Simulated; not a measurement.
For Si₃N₄ (I-43d, No. 220, 14 atoms in the cell; start COD 1534043; the willemite-II-type structure, a hypothetical form proposed from calculations, not the known α, β or spinel phase), LDA (PAW) gives:

* **equilibrium lattice constant a**: 6.413 Å
* **cohesive energy**: 6.96 eV/atom
* **band gap**: 3.97 eV

Problem. What does r²SCAN (PAW) give for the same quantities?

Solution. 
- lattice constant a: 6.443 Å (goes up by 0.5 %)
- cohesive energy: 5.92 eV/atom (falls by 1.04 eV/atom)
- band gap: 4.74 eV (rises by 0.77 eV)

Changes are worked out from the printed values.

Unless a cell is named, each level is at its own relaxed cell (LDA 9.42, r²SCAN 9.55 Å³/atom).

Density-functional gaps are differences of (generalised) Kohn–Sham levels.

Caveats: the relaxation could not lower the start's symmetry, so the cell can be a saddle point above a distorted one (LDA, r²SCAN). The program's density-functional and Hartree–Fock values are scalar-relativistic unless marked +SOC, with PAW data made under PBE.
